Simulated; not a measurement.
Start of a relaxation of (K,Na)NbO3 alloy cell KNaNb2O6 (tetragonal polar perovskite start), prepared with a machine-learned potential:

```
CELL_PARAMETERS angstrom
      3.99397     3.99186     4.22961
     -3.99397     3.99186    -4.22961
     -3.99397     3.99186     4.22961
ATOMIC_POSITIONS crystal
  Nb 0.49732 0.46449 0.53819
  Nb 0.50268 0.96449 0.03283
  Nb 0.00268 0.46449 0.03283
  Nb 0.99732 0.96449 0.53819
  K  0.00000 0.47340 0.52660
  Na 0.00000 0.93035 0.06965
  Na 0.50000 0.43035 0.06965
  K  0.50000 0.97340 0.52660
  O  0.25000 0.50112 0.74888
  O  0.25000 0.99107 0.25893
  O  0.75000 0.49107 0.25893
  O  0.75000 0.00112 0.74888
  O  0.25475 0.24653 0.49872
  O  0.24525 0.74652 0.00823
  O  0.74525 0.24652 0.00823
  O  0.75475 0.74652 0.49872
  O  0.49163 0.24591 0.76246
  O  0.50837 0.74592 0.24572
  O  0.00837 0.24591 0.24572
  O  0.99163 0.74592 0.76246
```

Level of theory: PBE (plane waves to 420 eV, PAW). No spin–orbit coupling; the runs are not spin-polarised. Its k-point mesh 4×4×4, Fermi–Dirac width 0.01 eV.

Held fixed: nothing of the cell; free forces relaxed under 0.03 eV/Å.

Problem. What does it relax into, and how much energy is released?

Solution. The energy falls by 0.116 eV, and the end has space group Amm2, which the start had and the run cannot lower.

```
CELL_PARAMETERS angstrom
      3.95100     3.95888     4.20284
     -3.95100     3.95888    -4.20284
     -3.95100     3.95888     4.20284
ATOMIC_POSITIONS crystal
  Nb 0.49644 0.46380 0.53975
  Nb 0.50356 0.96380 0.03264
  Nb 0.00356 0.46380 0.03264
  Nb 0.99644 0.96380 0.53975
  K  0.00000 0.47699 0.52301
  Na 0.00000 0.93600 0.06400
  Na 0.50000 0.43600 0.06400
  K  0.50000 0.97699 0.52301
  O  0.25000 0.50727 0.74273
  O  0.25000 0.98029 0.26971
  O  0.75000 0.48029 0.26971
  O  0.75000 0.00727 0.74273
  O  0.25410 0.24448 0.50143
  O  0.24590 0.74448 0.00962
  O  0.74590 0.24448 0.00962
  O  0.75410 0.74448 0.50143
  O  0.48097 0.24635 0.77268
  O  0.51903 0.74635 0.23463
  O  0.01903 0.24635 0.23463
  O  0.98097 0.74635 0.77268
```
